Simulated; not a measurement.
L1₂ (Cu3Au-type) Ni3Al, relaxed (plane waves) with several density functionals: semilocal ones, two with an added dispersion correction (D3(BJ), D4) and one with non-local correlation (rVV10). Each gives its own volume and its own bulk modulus:

```tsv
level	V0 (Å³/atom)	bulk modulus B0 (GPa)	ln V0	ln B0
PBEsol	10.895	203.3	2.3883	5.3147
PBE-D3(BJ)	10.941	199.0	2.3925	5.2933
PBE-D4	10.985	198.7	2.3965	5.2918
rVV10	11.476	179.8	2.4403	5.1918
RPBE	11.646	167.6	2.4550	5.1216
BLYP	11.802	159.2	2.4683	5.0702
```

Question: Fit a straight line to ln B0 against ln V0. What does it predict for revPBE, whose volume is 11.563 Å³/atom?

Answer: With x = ln V0 and y = ln B0: means 2.42348 and 5.21390; Σ(Δx Δy) = -0.01783, Σ(Δx²) = 0.006211, so the slope is -2.87. At x = 2.4478 the line gives y = 5.21390 + (-2.87) × (2.4478 − 2.42348) = 5.1441, or 171.4 GPa. The run with revPBE gives 171.3 GPa, -0.1 % from the line. The rows used scatter about it by up to 2.7 %, while the largest value lies 28 % above the smallest.

Measured: 174 GPa (measured, temperature not stated, not corrected to a static lattice; as tabulated in Zarkevich et al. (2023), arXiv:2304.06869).

Spin-polarised runs: PBEsol (parallel moments), PBE-D3(BJ) (parallel moments), PBE-D4 (parallel moments), rVV10 (parallel moments), revPBE (parallel moments), RPBE (parallel moments), BLYP (parallel moments).

The program's density-functional and Hartree–Fock values are scalar-relativistic unless marked +SOC, with PAW data made under PBE.

The program is a code for electronic structure.
